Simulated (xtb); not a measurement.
xtb 6.7.1, GFN1-xTB: Ta(NtBu)(NH2)(NEt2)2 (CC[N](CC)[Ta]([NH2])(=[N]C(C)(C)C)[N](CC)CC), 48 atoms. The geometry is a generated start, not checked to be a minimum at this level.

* **method**: GFN1-xTB
* **--acc**: 1 (default)
* **--etemp (K)**: 300 (default)
* **detailed input (--input)**: none: ANC optimiser, Lindh (1995) Hessian, microcycle=20, maxdispl=1.0, hlow=0.01 (default)
* **basis functions**: 136
* **valence electrons**: 104

Charge 0 and multiplicity 1 are set for this test and not shown to be the ground state.

The structure is relaxed from this start with --opt LEVEL for the levels crude, sloppy, loose, lax, normal, tight, vtight, extreme, once each. Up to the end of the extreme run atoms move by at most 2.0 Å along an axis.

Problem. What is the loosest level that ends within 5 meV of the extreme run, and how many cycles does it take?

Solution. tight: 112 cycles against 122, ending 0.12 meV above.

```csv
level,cycles,energy above the extreme run (meV),gradient norm (eV/Å)
crude,4,87,0.20
sloppy,9,65,0.14
loose,13,58,0.12
lax,17,56,0.070
normal,31,52,0.0084
tight,112,0.12,0.0083
vtight,122,under 0.01,0.0025
extreme,122,—,0.0025
```
